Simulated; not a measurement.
# Li vacancy + F vacancy in rock-salt LiF

The numbers are results of PBE, PAW (plane waves to 420 eV), not measurements. A 2×2×2 supercell of 64 sites was used; the energies come from a 2×2×2 shifted sampling of its zone. Sites at the start: the Li site; F 2.03 Å away. Energies of charged states are corrected for periodic images (point charge plus alignment at distant sites). Dielectric constants: PBE linear response of the host. Host gap at this level: 8.83 eV. Finite-size and sampling errors can reach tenths of an eV here. Levels are measured in PBE's own, too narrow, gap. Spin–orbit coupling is left out. Each state is the lowest found from its start.

Formation energies E_f are given with the Fermi level at the valence-band maximum. Chemical conditions: F-rich (Δμ(F) = 0.00 eV, Δμ(Li) = -5.89 eV; only phases computed here count, gases as isolated molecules at 0 K); Li-rich (Δμ(F) = -5.89 eV, Δμ(Li) = 0.00 eV; only phases computed here count, gases as isolated molecules at 0 K). Reference phases: F: F2 molecule in a box, Li: bcc Li.

```json
[
 {"charge": "+1†", "moment (μB)": "1.0", "point group": "–", "largest move off a lattice site (Å)": "0.18", "image correction with alignment (eV)": "-0.15", "E_f, F-rich (eV)": "–", "E_f, Li-rich (eV)": "–", "above the lowest spin state (eV)": "0.00"},
 {"charge": "+1†", "moment (μB)": "1.0", "point group": "–", "largest move off a lattice site (Å)": "0.18", "image correction with alignment (eV)": "-0.15", "E_f, F-rich (eV)": "–", "E_f, Li-rich (eV)": "–", "above the lowest spin state (eV)": "0.00"},
 {"charge": "0", "moment (μB)": "not spin-polarised", "point group": "C4v", "largest move off a lattice site (Å)": "0.19", "image correction with alignment (eV)": "0.00", "E_f, F-rich (eV)": "1.14", "E_f, Li-rich (eV)": "1.14", "above the lowest spin state (eV)": "0.00"},
 {"charge": "0", "moment (μB)": "0.0", "point group": "C4v", "largest move off a lattice site (Å)": "0.19", "image correction with alignment (eV)": "0.00", "E_f, F-rich (eV)": "1.14", "E_f, Li-rich (eV)": "1.14", "above the lowest spin state (eV)": "0.00"},
 {"charge": "−1†", "moment (μB)": "1.0", "point group": "–", "largest move off a lattice site (Å)": "0.13", "image correction with alignment (eV)": "0.51", "E_f, F-rich (eV)": "–", "E_f, Li-rich (eV)": "–", "above the lowest spin state (eV)": "0.00"}
]
```

† Not settled in this cell, so no level is given: charge +1: a level filled in part, level within 0.1 eV of a band edge or past it; charge −1: carriers not clearly localised.

Point groups are those of the whole cell at tolerances of 0.03 and 0.1 Å ("near" where only the looser one holds); none is given for unsettled states.

Starting moments that weren't kept: charge +1 began with 3 μB and ended with 1.0; charge 0 began with 2 μB and ended with 0.0.

All states together cost roughly 30 core-minutes.
